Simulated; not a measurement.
Band offset of CdS/CdSe (001) on CdS by the potential line-up, from a (001) superlattice of 14 double layers of CdS and 4 of CdSe (both in the zinc blende type), in-plane lattice that of CdS; the cell holds Cd18S14Se4 (CdS and CdSe held in this type, which need not be the stable form). Offsets are the edge of CdSe less that of CdS.

Values marked by level come from PBE (plane waves to 420 eV, PAW); HSE06 (plane waves to 420 eV, PAW). Geometries and values that name no level are of the first. Spin–orbit coupling is left out; PBE gaps are too small against experiment. Its k-point mesh 6×6×1, Fermi–Dirac width 0.01 eV. HSE06 ran on meshes of its own (5×5×4, 5×5×3); its edges and gaps are taken over the mesh and over extra points off it, mostly where PBE has its edges.

```json
[
 {"quantity (eV)": "valence edge over the bulk's mean potential (HSE06)", "CdS": "0.264", "CdSe": "0.124"},
 {"quantity (eV)": "conduction edge over the same (HSE06)", "CdS": "2.308", "CdSe": "1.457"}
]
```

In the superlattice the mean electrostatic potential energy in CdSe lies +0.673 eV against that in CdS (PBE).

Q: Work out the offsets.

A: Valence: 0.124 − (0.264) + (+0.673) = +0.533 eV. Conduction: 1.457 − (2.308) + (+0.673) = -0.178 eV.
